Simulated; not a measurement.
Functionals compared on SiH3 on the 1x1 (111) surface of fcc Au (the real clean face reconstructs), one in a 2x2 cell, started at the site 'bridge Au-Au (span 2.9 Å)', in the program (plane waves, PAW). The structure was relaxed with PBE; the other rows are single points on it, each with its references at the same level. Cutoff 420 eV (500 eV for r2SCAN).

Set-up: 20 atoms, 7.2 Å thick at the start under the adsorbate (thin: gaps and levels are the slab's own); mesh 6x6x1; 0.1 eV smearing; dipole correction on; 8 atoms held, the rest relaxed; no symmetry held; spin-polarised, no spin-orbit, no U, no dispersion correction. The starting moment vanished. At the end it is bonded to Au. In PBE it is, or lies within 0.03 eV of, the lowest of the starts that converged. These notes are the PBE run's. r2SCAN: The program's check for a lower electronic state was not made. Adsorption energies are against SiH4(g) − ½ H2(g). A negative adsorption energy means that the adsorbate is more stable on the surface than in its reference.

```tsv
functional	adsorption energy (eV)	work function of the top face (eV)	change of the work function (eV)	magnetic moment of the cell (μB)	rough cost of the single point
PBE	-0.15	4.94	-0.18	0.00	–
RPBE	0.05	4.86	-0.08	0.00	about 13 core-minutes (a rough figure)
r2SCAN	[?]	[?]	[?]	0.00	roughly 25 core-minutes
```

Complete the blanks.


- r2SCAN, adsorption energy (eV): -0.29
- r2SCAN, work function of the top face (eV): 4.97
- r2SCAN, change of the work function (eV): -0.17

The program is a code for electronic structure.
